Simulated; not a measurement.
Step 3 of the relaxation of F on the O site in Ta2O5 (C2/c), charge +1: positions (Å) and forces (eV/Å). Level of theory: PBE, PAW (plane waves to 420 eV). 2×2×2 shifted k-points, no spin polarisation. The relaxation began from host sites, with small random moves.

```
112
Lattice="12.9232 0.0000 0.1629 0.0000 9.8517 0.0000 -2.6808 0.0000 10.8606" Properties=species:S:1:pos:R:3:forces:R:3 pbc="T T T"
Ta     1.6023     1.2669     1.5229    0.3882    0.2225   -0.0648
Ta     0.7830     3.7128     4.1983    0.0284   -0.0885   -0.1151
Ta     3.6863     1.2447     4.0585   -0.2112   -0.1628    0.1513
Ta     4.3449     3.7181     1.2886    0.0597    0.2606   -0.1997
Ta     7.2666     1.2380     4.2830   -0.0323   -0.0119   -0.0490
Ta     7.9004     3.7094     1.5802   -0.1418    0.3755    0.1480
Ta    10.6547     1.2806     1.3619   -0.3129    0.2137    0.0731
Ta    10.1073     3.7121     4.1271    0.0224    0.0256    0.0557
F     -0.3287     0.5279     1.3646   -0.1091   -0.1678   -0.0241
O     -1.0079     4.3755     4.0598   -0.0702   -0.0124    0.0104
O      0.1268     2.2142     5.3553   -0.0168   -0.0196    0.0632
O      0.7817     2.6831     2.6390   -0.1166    0.1523    0.1453
O      1.7964     0.3354     3.4245    0.1118   -0.0651    0.2090
O      2.4745     4.5891     0.7173    0.0364   -0.0332    0.0329
O      3.3386     2.1238     2.0576   -0.2989   -0.1756   -0.0780
O      2.6474     2.7888     4.7789    0.0699   -0.0158   -0.0144
O      4.9683     0.2404     0.1554    0.0925    0.0937   -0.0818
O      4.3248     4.6807     2.8587   -0.0157   -0.0282    0.0246
O      5.4648     1.9250     4.1562    0.0990    0.0204    0.0024
O      6.1207     3.0068     1.4334    0.0236   -0.0468   -0.0020
O      7.2800     0.2444     2.7223   -0.0459    0.0367    0.0493
O      6.5842     4.6817     5.4380    0.0251    0.0036    0.0033
O      8.9131     2.1238     0.8241    0.3709   -0.2240    0.1189
O      8.2623     2.8029     3.5207    0.0411    0.0072   -0.0131
O      9.1155     0.3436     4.8692   -0.0019   -0.0265   -0.0434
O      9.7722     4.5840     2.1586   -0.0445   -0.0703   -0.0257
O     10.7733     2.2112     2.9375    0.0229   -0.0245    0.0439
O     11.4721     2.6864     0.2423    0.1005    0.1726   -0.2179
Ta     0.1189     1.2200     6.9114    0.0509   -0.1308   -0.0718
Ta    -0.5475     3.7128     9.6259    0.0420    0.0402   -0.1107
Ta     2.3262     1.2527     9.4625   -0.1506   -0.1587    0.0472
Ta     2.9865     3.6716     6.7434    0.0041   -0.0235   -0.0325
Ta     5.9139     1.2292     9.6858   -0.0936   -0.1281   -0.1978
Ta     6.5838     3.6789     6.9836    0.0010   -0.0091    0.0312
Ta     9.4487     1.1984     6.8322    0.1037    0.1976    0.0325
Ta     8.7808     3.7091     9.5267   -0.0001   -0.0761    0.2138
O     -1.6745     0.5341     6.7878   -0.0806    0.0053   -0.0043
O     -2.3487     4.3737     9.5091    0.0318   -0.0134   -0.0042
O     -1.1976     2.2070    10.8094   -0.0558   -0.0041   -0.0608
O     -0.5405     2.7052     8.0754   -0.0358    0.0810    0.0962
O      0.4535     0.3279     8.8758    0.1078    0.1585   -0.0890
O      1.1271     4.5847     6.1505   -0.0053   -0.0191   -0.0206
O      1.9790     2.1213     7.5076    0.0271    0.0267   -0.0047
O      1.3098     2.8019    10.2167   -0.0249    0.0397    0.0334
O      3.6601     0.2458     5.5991    0.0398    0.0237   -0.0226
O      2.9776     4.6789     8.2939    0.0121    0.0079    0.0260
O      4.1142     1.9188     9.5913    0.1093    0.0191    0.0299
O      4.7833     3.0037     6.8665    0.0006   -0.0035    0.0034
O      5.9030     0.2426     8.1384   -0.0009    0.0657    0.0591
O      5.2523     4.6826    10.8776   -0.0217   -0.0810    0.0457
O      7.5918     2.1255     6.2324    0.0172   -0.0023    0.0336
O      6.9239     2.7895     8.9617   -0.0677   -0.0605    0.0253
O      7.7588     0.3475    10.3167    0.0805   -0.2401   -0.2826
O      8.4410     4.5911     7.5882    0.0099    0.0188   -0.0259
O      9.4413     2.2120     8.3829    0.0133   -0.0978   -0.1037
O     10.1111     2.7136     5.6721   -0.0082   -0.0205   -0.0224
Ta     1.4573     6.1455     1.4742   -0.1180    0.0849    0.0532
Ta     0.8181     8.6131     4.2147   -0.2996    0.2412   -0.2298
Ta     3.6607     6.1681     4.0309   -0.1533    0.0228   -0.0599
Ta     4.3349     8.5973     1.3229   -0.1865    0.0096   -0.0922
Ta     7.2547     6.1888     4.2812   -0.1031    0.1116    0.0805
Ta     7.9096     8.5860     1.5641    0.1738    0.0143   -0.0088
Ta    10.7792     6.1221     1.4079    0.1296    0.1943   -0.2135
Ta    10.1451     8.6568     4.1079   -0.0639   -0.2682   -0.1121
O     -0.3418     5.4696     1.3541    0.0580   -0.0414    0.0171
O     -1.0023     9.3150     4.0446    0.3004   -0.0111    0.1054
O      0.1155     7.1400     5.3567   -0.0054   -0.1266    0.1444
O      0.7922     7.6387     2.6468    0.0781   -0.0705   -0.0332
O      1.7951     5.2497     3.4405    0.0722    0.0162   -0.0142
O      2.4591     9.5218     0.7367    0.0455   -0.0861    0.0070
O      3.3138     7.0513     2.0630    0.0065   -0.0221    0.0603
O      2.6434     7.7259     4.7823    0.0802   -0.0305    0.0413
O      5.0012     5.1973     0.1438   -0.0254   -0.1805    0.2066
O      4.3161     9.6045     2.8711    0.0393    0.0334    0.0348
O      5.4466     6.8498     4.1520    0.1521    0.0018    0.0252
O      6.1211     7.9082     1.4369    0.0267    0.0067    0.0023
O      7.2451     5.1907     2.7231    0.0166   -0.1577   -0.1440
O      6.5882     9.5945     5.4297    0.0042   -0.0114    0.0239
O      8.9397     7.0494     0.8056   -0.0544    0.0203   -0.0199
O      8.2563     7.7229     3.5135    0.0313    0.0278    0.0374
O      9.1039     5.2652     4.8595    0.0055   -0.0152    0.0507
O      9.8001     9.5242     2.1491   -0.0748   -0.0870    0.0398
O     10.7767     7.1344     2.9420   -0.0464    0.1704    0.1948
O     11.4602     7.6459     0.2368   -0.0819   -0.1915    0.1534
Ta     0.1088     6.1273     6.9110    0.0567    0.1391   -0.0570
Ta    -0.5270     8.6328     9.6168   -0.3548    0.0132    0.1088
Ta     2.3269     6.1821     9.4379   -0.0749    0.1869   -0.1193
Ta     2.9915     8.5993     6.7598   -0.1370    0.0243   -0.0202
Ta     5.9191     6.1789     9.7001    0.0649   -0.0148    0.0148
Ta     6.5894     8.5988     6.9881   -0.1240   -0.0439   -0.0543
Ta     9.4500     6.1539     6.8204    0.1062   -0.1175   -0.0410
Ta     8.8029     8.6216     9.5510   -0.1916    0.2387   -0.0411
O     -1.6769     5.4554     6.7829   -0.1817    0.0037   -0.0142
O     -2.3541     9.3234     9.5406    0.1927   -0.0665   -0.0664
O     -1.2257     7.1403    10.7889    0.0497    0.0217   -0.0208
O     -0.5559     7.6328     8.0712    0.0140   -0.0415   -0.0650
O      0.4586     5.2587     8.8668   -0.0319   -0.0285    0.0118
O      1.1343     9.5185     6.1546    0.0453   -0.0014    0.0677
O      1.9688     7.0482     7.4990    0.0576    0.0410    0.0119
O      1.2874     7.7330    10.2070    0.1747   -0.1367    0.0183
O      3.6462     5.1696     5.5792    0.0101   -0.0140    0.0253
O      2.9779     9.5975     8.3107    0.0265   -0.0159   -0.0185
O      4.1161     6.8543     9.5794    0.0149   -0.0193   -0.0088
O      4.7816     7.9262     6.8677    0.1201   -0.0063    0.0113
O      5.9203     5.1652     8.1589   -0.0087    0.0162    0.0112
O      5.2480     9.6003    10.8799    0.0169    0.0810   -0.0846
O      7.5963     7.0514     6.2328   -0.0006   -0.0444   -0.0009
O      6.9186     7.7213     8.9413    0.0453    0.0096    0.0333
O      7.7751     5.2502    10.2993   -0.0755    0.0422   -0.0304
O      8.4279     9.5150     7.5634    0.0176   -0.0662    0.1595
O      9.4524     7.1431     8.3788   -0.0187    0.0474    0.0443
O     10.1177     7.6341     5.6572   -0.0012    0.0675   -0.0516
```

The cell's energy here lies 0.12 eV above the relaxed end, reached after 7 steps.
